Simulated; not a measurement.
We consider 1T (CdI2-type) MgBr₂, described by PBE0 (plane waves, PAW).

Settings: plane-wave cutoff 460 eV, 9×9×4 k mesh (along the axes of the cell as run), Fermi–Dirac smearing 0.01 eV, scalar-relativistic PAW data made under PBE.

Cell (relaxed with PBEsol):

```xyz
3
Lattice="3.8185 0.0000 0.0000 -1.9092 3.3069 0.0000 0.0000 0.0000 6.6057" Properties=species:S:1:pos:R:3 pbc="T T T"
Mg     0.0000     0.0000     0.0000
Br     0.0000     2.2046     1.5037
Br     1.9092     1.1023     5.1020
```

Task: Predict the band gap.

Result: 
* **band gap**: 6.47 eV (on the SCF k mesh)

Note: for a layered or molecular solid the relaxed cell lies over 5 % above the published volume, where the minimum can be shallow; the cell comes from a level without a dispersion term, which matters for the spacing of layers, chains or molecules; cell and atoms aren't relaxed at this level (largest force component 0.02 eV/Å, pressure 0.6 GPa).

Spin–orbit coupling is not included.

The result took about 2.6 core-minutes (a rough figure).
